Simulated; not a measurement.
A structure of (Si)2/(Ge)1 zinc blende (111) superlattice on Si off equilibrium:

```xyz
6
Lattice="3.8679 0.0000 0.0000 -1.9339 3.3497 0.0000 0.0000 0.0000 9.7590" Properties=species:S:1:pos:R:3 pbc="T T T"
Si     0.0000     0.0000     0.0000
Si     0.0000     0.0000     2.3686
Si     0.0000     2.2331     3.1581
Si     0.0000     2.2331     5.5267
Ge     1.9339     1.1166     6.3518
Ge     1.9339     1.1166     8.9338
```

All values below come from PBE (plane waves to 420 eV, PAW). Scalar-relativistic, without spin–orbit coupling. Its k-point mesh 9×9×3, Fermi–Dirac width 0.01 eV.

**Question.** What forces act on the atoms (eV/Å, in the order given), and what is the pressure?

**Answer.** 
```json
[
 {"atom": "Si1", "Fx": "0.000", "Fy": "0.000", "Fz": "0.062"},
 {"atom": "Si2", "Fx": "0.000", "Fy": "0.000", "Fz": "-0.015"},
 {"atom": "Si3", "Fx": "0.000", "Fy": "0.000", "Fz": "0.015"},
 {"atom": "Si4", "Fx": "0.000", "Fy": "0.000", "Fz": "-0.062"},
 {"atom": "Ge5", "Fx": "0.000", "Fy": "0.000", "Fz": "0.587"},
 {"atom": "Ge6", "Fx": "0.000", "Fy": "0.000", "Fz": "-0.587"}
]
```

Pressure: 1.68 GPa.
